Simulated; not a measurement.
Starting structure for Cl on the 1x1 (101) (indexed on the two-atom tetragonal cell) surface of TiAl (cut with top plane Al + Ti), one in a 2x1 cell, started at the site 'hollow Al-Ti-Ti over Al at depth 2.4 Å'.

```
CELL_PARAMETERS angstrom
      5.65099     0.00000     0.00000
      0.00000     4.95231     0.00000
      0.00000     0.00000    26.00000
ATOMIC_POSITIONS crystal
  Al 0.00000 0.66085 0.36361
  Al 0.50000 0.66085 0.36361
  Ti 0.25000 0.16285 0.36891
  Ti 0.75000 0.16285 0.36891
  Al 0.00000 0.34787 0.45491
  Al 0.50000 0.34787 0.45491
  Ti 0.25000 0.84801 0.45596
  Ti 0.75000 0.84801 0.45596
  Al 0.00000 0.02454 0.54509
  Al 0.50000 0.02454 0.54509
  Ti 0.25000 0.52440 0.54404
  Ti 0.75000 0.52440 0.54404
  Al 0.00000 0.71156 0.63639
  Al 0.50000 0.71156 0.63639
  Ti 0.25000 0.20957 0.63109
  Ti 0.75000 0.20957 0.63109
  Cl 0.00000 0.04227 0.71332
```

These are PBE (plane waves to 420 eV, PAW) values and carry that method's errors.

Model: 17-atom slab, 7.1 Å thick at the start under the adsorbate (thin: gaps and levels are the slab's own), 5x6x1 mesh, Fermi-Dirac 0.1 eV, dipole correction, 8 atoms held, the rest relaxed; symmetry of the start imposed; no spin, no spin-orbit, no U, no dispersion correction. Held atoms (counted from 1): 1, 2, 3, 4, 5, 6, 7, 8.

Task: Which atoms move most when this structure relaxes, how far, and what energy is gained?

Result: the energy falls by 0.48 eV. At the end it is bonded to Al + 2 Ti. In PBE it is, or lies within 0.03 eV of, the lowest of the starts that converged. Moves over a fifth of the largest (Å, atoms counted from 1):

```
atom    Δx    Δy     Δz
----  ----  ----  -----
Cl17  0.00  1.61  -0.23
```

Path of the relaxation:

```csv
step,E − E_final (eV),largest force component (eV/Å)
1,0.476,1.022
3,0.273,0.033
6,0.270,0.046
8,0.239,0.179
11,0.111,0.113
13,0.048,0.142
16,0.002,0.140
18,0.000,0.013
```
